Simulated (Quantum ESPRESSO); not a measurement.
## A self-consistent single point of ZnSb2O4 (C2, 14 atoms in the cell) with Quantum ESPRESSO

Method: LDA (PZ), GBRV 1.5 ultrasoft (LDA) pseudopotentials (plane waves; Quantum ESPRESSO 7.5).

Input:

```fortran
&CONTROL
  calculation = 'scf',
  prefix = 'zn(sbo2)2',
  outdir = './tmp',
  pseudo_dir = './',
  tprnfor = .true.,
  tstress = .true.,
/
&SYSTEM
  ibrav = 0,
  nat = 14,
  ntyp = 3,
  ecutwfc = 50,
  ecutrho = 250,
  occupations = 'fixed',
  nbnd = 78,
/
&ELECTRONS
  conv_thr = 1.0d-9,
/
ATOMIC_SPECIES
Zn    65.3800  zn_lda_v1.uspp.F.UPF
Sb   121.7600  sb_lda_v1.4.uspp.F.UPF
O     15.9990  o_lda_v1.2.uspp.F.UPF
ATOMIC_POSITIONS {angstrom}
Zn    4.5290995720    0.0026533104    7.6906011083
Zn    2.5382304280    0.0026533104    3.0284548917
Sb    0.8772579406   -0.0122120312    7.0668592397
Sb    6.1900720594   -0.0122120312    3.6521967603
Sb   10.7658715711    0.0424869832    0.6116293354
Sb   -3.6985415711    0.0424869832   10.1074266646
O     0.3988479226   -0.0191514584    2.5742884890
O     6.6684820774   -0.0191514584    8.1447675110
O     2.7490042515   -0.0455484952    8.5707427965
O     4.3183257485   -0.0455484952    2.1483132035
O     8.2770895219   -0.0148653416    3.8842643227
O    -1.2097595219   -0.0148653416    6.8347916773
O    -1.6333065886   -0.0576924928    9.9198431846
O     8.7006365886   -0.0576924928    0.7992128154
K_POINTS {automatic}
5 5 2  0 0 0
CELL_PARAMETERS {angstrom}
   6.2629850000    -1.7008400000     0.0000000000
   6.2629850000     1.7008400000     0.0000000000
  -5.4586400000     0.0000000000    10.7190560000
```

Output, abridged:

```
     Message from routine setup:
     using ibrav=0 with symmetry is DISCOURAGED, use correct ibrav instead
     G-vector sticks info
     --------------------
     sticks:   dense  smooth     PW     G-vecs:    dense   smooth      PW
     Sum        1511    1215    373               102815    73701   12635

     bravais-lattice index     =            0
     lattice parameter (alat)  =      12.2640  a.u.
     unit-cell volume          =    1541.0899 (a.u.)^3
     number of atoms/cell      =           14
     number of atomic types    =            3
     number of electrons       =       148.00
     number of Kohn-Sham states=           78
     kinetic-energy cutoff     =      50.0000  Ry
     charge density cutoff     =     250.0000  Ry
     scf convergence threshold =      1.0E-09
     mixing beta               =       0.7000
     number of iterations used =            8  plain     mixing
     Exchange-correlation= SLA  PZ   NOGX NOGC
                           (   1   1   0   0   0   0   0)

     crystal axes: (cart. coord. in units of alat)
               a(1) = (   0.965047  -0.262078   0.000000 )
               a(2) = (   0.965047   0.262078   0.000000 )
               a(3) = (  -0.841107   0.000000   1.651671 )

     reciprocal axes: (cart. coord. in units 2 pi/alat)
               b(1) = (  0.518110 -1.907830  0.263845 )
               b(2) = (  0.518110  1.907830  0.263845 )
               b(3) = ( -0.000000  0.000000  0.605448 )

     ./zn_lda_v1.uspp.F.UPF
     Pseudo is Ultrasoft, Zval = 20.0
     Using radial grid of  943 points,  6 beta functions with:
     Q(r) pseudized with  8 coefficients,  rinner =    1.100   1.100   1.100
                                                       1.100   1.100

     ./sb_lda_v1.4.uspp.F.UPF
     Pseudo is Ultrasoft + core correction, Zval = 15.0
     Using radial grid of  891 points,  6 beta functions with:
   [... lines left out ...]
         7        O      tau(   7) = (   0.0614574  -0.0029510   0.3966653  )
         8        O      tau(   8) = (   1.0275287  -0.0029510   1.2550056  )
         9        O      tau(   9) = (   0.4235868  -0.0070184   1.3206430  )
        10        O      tau(  10) = (   0.6653993  -0.0070184   0.3310279  )
        11        O      tau(  11) = (   1.2753947  -0.0022906   0.5985160  )
        12        O      tau(  12) = (  -0.1864086  -0.0022906   1.0531549  )
        13        O      tau(  13) = (  -0.2516719  -0.0088897   1.5285223  )
        14        O      tau(  14) = (   1.3406580  -0.0088897   0.1231486  )

     number of k points=    18
                       cart. coord. in units 2pi/alat
        k(    1) = (   0.0000000   0.0000000   0.0000000), wk =   0.0400000
        k(    2) = (   0.0000000   0.0000000  -0.3027238), wk =   0.0400000
        k(    3) = (   0.1036219   0.3815659   0.0527691), wk =   0.1600000
   [... 15 lines left out ...]

     Dense  grid:   102815 G-vectors     FFT dimensions: (  64,  64, 120)

     Smooth grid:    73701 G-vectors     FFT dimensions: (  60,  60, 108)

     Initial potential from superposition of free atoms

     starting charge     143.9997, renormalised to     148.0000
     Self-consistent Calculation

     iteration #  1     ecut=    50.00 Ry     beta= 0.70
     Davidson diagonalization with overlap
     ethr =  1.00E-02,  avg # of iterations =  3.1

     total energy              =   -1735.06735201 Ry
     estimated scf accuracy    <     219.07283759 Ry

     iteration #  2     ecut=    50.00 Ry     beta= 0.70
     Davidson diagonalization with overlap
     ethr =  1.00E-02,  avg # of iterations = 11.3

     total energy              =   -1702.00424228 Ry
     estimated scf accuracy    <    2053.77677485 Ry

     iteration #  3     ecut=    50.00 Ry     beta= 0.70
     Davidson diagonalization with overlap
     ethr =  1.00E-02,  avg # of iterations = 12.8

     total energy              =   -1892.32439581 Ry
     estimated scf accuracy    <     389.65842953 Ry

   [... 18 blocks of this kind left out ...]

     iteration # 22     ecut=    50.00 Ry     beta= 0.70
     Davidson diagonalization with overlap
     ethr =  1.78E-11,  avg # of iterations =  2.5

     total energy              =   -1919.10942469 Ry
     estimated scf accuracy    <          3.1E-09 Ry

     iteration # 23     ecut=    50.00 Ry     beta= 0.70
     Davidson diagonalization with overlap
     ethr =  2.11E-12,  avg # of iterations =  3.8
     End of self-consistent calculation

          k = 0.0000 0.0000 0.0000 (  9211 PWs)   bands (ev):

  -115.9622-115.9622 -70.6998 -70.6998 -70.5886 -70.5885 -70.5596 -70.5596
   -21.7975 -21.7970 -21.7290 -21.7250 -21.6658 -21.6645 -21.6475 -21.6472
   -21.6205 -21.6196 -21.4499 -21.4409 -21.4067 -21.3991 -21.3628 -21.3480
   -21.3191 -21.3128 -21.3100 -21.2935 -11.7559 -11.5951 -11.2458 -10.3324
    -9.9368  -9.5106  -9.4896  -9.3625  -1.8457  -1.2596  -0.6241  -0.4996
     1.0028   1.0576   1.2119   1.2288   1.7395   1.7602   1.8588   1.9060
     2.0170   2.0220   2.3338   2.8070   2.8196   2.8852   2.8892   2.9048
     3.1841   3.6181   4.1897   4.2209   4.3932   4.7572   4.8370   4.9037
     4.9871   5.1870   5.2132   5.3804   5.9791   6.0244   6.0799   6.2142
     6.6582   6.9445   9.3193   9.5813  10.3746  10.4205

          k = 0.0000 0.0000-0.3027 (  9194 PWs)   bands (ev):

  -115.9622-115.9622 -70.6999 -70.6998 -70.5885 -70.5885 -70.5596 -70.5596
   -21.7975 -21.7970 -21.7290 -21.7250 -21.6658 -21.6645 -21.6475 -21.6472
   -21.6205 -21.6196 -21.4499 -21.4409 -21.4067 -21.3991 -21.3628 -21.3480
   -21.3191 -21.3128 -21.3100 -21.2935 -11.7436 -11.6155 -11.2362 -10.3344
    -9.9364  -9.5206  -9.4757  -9.3663  -1.8747  -1.0876  -0.8950  -0.3740
     0.9741   1.0808   1.2199   1.2206   1.7589   1.7699   1.8550   1.9023
     2.0179   2.0213   2.3359   2.7882   2.8497   2.8751   2.8975   2.9013
     3.1815   3.6013   4.1920   4.2354   4.4585   4.5447   4.8202   4.9246
     5.1468   5.2053   5.2370   5.2632   5.9805   6.0225   6.1855   6.2880
     6.4394   7.0077   9.3185   9.8868  10.1076  10.4922

   [... 16 blocks of this kind left out ...]

     highest occupied, lowest unoccupied level (ev):     7.0079    9.0765

!    total energy              =   -1919.10942469 Ry
     estimated scf accuracy    <          3.8E-10 Ry

     The total energy is the sum of the following terms:
     one-electron contribution =   -1498.95972309 Ry
     hartree contribution      =     821.24108347 Ry
     xc contribution           =    -313.98789516 Ry
     ewald contribution        =    -927.40288991 Ry

   [... lines left out ...]
     atom    2 type  1   force =     0.00126131   -0.00418509   -0.00292210
     atom    3 type  2   force =    -0.03199134   -0.00227718    0.02180743
     atom    4 type  2   force =     0.03199134   -0.00227718   -0.02180743
     atom    5 type  2   force =    -0.04775242    0.00262163    0.00092582
     atom    6 type  2   force =     0.04775242    0.00262163   -0.00092582
     atom    7 type  3   force =    -0.00993690    0.00178094    0.01456193
     atom    8 type  3   force =     0.00993690    0.00178094   -0.01456193
     atom    9 type  3   force =    -0.00228077   -0.00197014   -0.00017745
     atom   10 type  3   force =     0.00228077   -0.00197014    0.00017745
     atom   11 type  3   force =    -0.02673506    0.00386848   -0.01625482
     atom   12 type  3   force =     0.02673506    0.00386848    0.01625482
     atom   13 type  3   force =    -0.02486724    0.00016136    0.01638050
     atom   14 type  3   force =     0.02486724    0.00016136   -0.01638050

     Total force =     0.109760     Total SCF correction =     0.000073

          total   stress  (Ry/bohr**3)                   (kbar)     P=      -82.15
  -0.00071881   0.00000000   0.00001780         -105.74        0.00        2.62
   0.00000000  -0.00053373   0.00000000            0.00      -78.51        0.00
   0.00001780   0.00000000  -0.00042286            2.62        0.00      -62.20

   JOB DONE.
```

The run converged in 23 iterations.

The starting cell comes from a database of computed structures (which also holds hypothetical and non-ambient phases and stackings), without a prior relaxation at this level. Spin-orbit coupling is off. With a pressure of about -8 GPa the cell is away from its equilibrium volume at this level. Forces in this geometry exceed 1 eV/Å.

Cost on one core of a shared machine: roughly 30 min.
